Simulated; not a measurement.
TiCo under a change: 4 layers

The parent structure is TiCo in the CsCl type structure (space group Pm-3m, No. 221; a = 2.941 Å; ferromagnetic). Axes: x, y, z lie along the cube axes.

Now apply this change: a free-standing slab of 4 layers (8 atoms, 2 a layer) is cut normal to [110], with 15 Å of vacuum and the in-plane cell held at bulk.

The values are results of PBEsol, PAW, 420 eV (no spin-orbit coupling), not measurements. Γ-centred 16×11×1 mesh, Fermi–Dirac width 0.05 eV, for the changed cell.

The layer's space group (with vacuum) is Pmma (No. 51) and the shortest interatomic distance falls by 0.202 Å, from 2.547 Å to 2.345 Å. The band gap is still zero and the magnetic state becomes non-magnetic (base: ferromagnetic). The largest site moment falls by 0.75 μB, from 0.75 μB to 0.00 μB and the excess energy per area of both faces (slab less bulk energy over the cell's area: twice a surface energy) amounts to 4.0 J/m² (uncertain by up to 0.1 J/m²). The change of the spacing d12 from its bulk value of 2.079 Å comes out as -5.9 % and the change of the spacing d23 from its bulk value of 2.079 Å comes out as +1.9 %.

Cost of the whole job for the changed cell (relaxation, final SCF and bands): very roughly 23 core-minutes.

The magnetic state is the one reached from the starting moments; the real material's order can differ, and small cells can't hold many antiferromagnetic ones. Slab and bulk use different k-meshes, which limits the precision of the excess energy. Whether these cells are dynamically stable was not tested. Seeded moments were not kept for 4 layers.
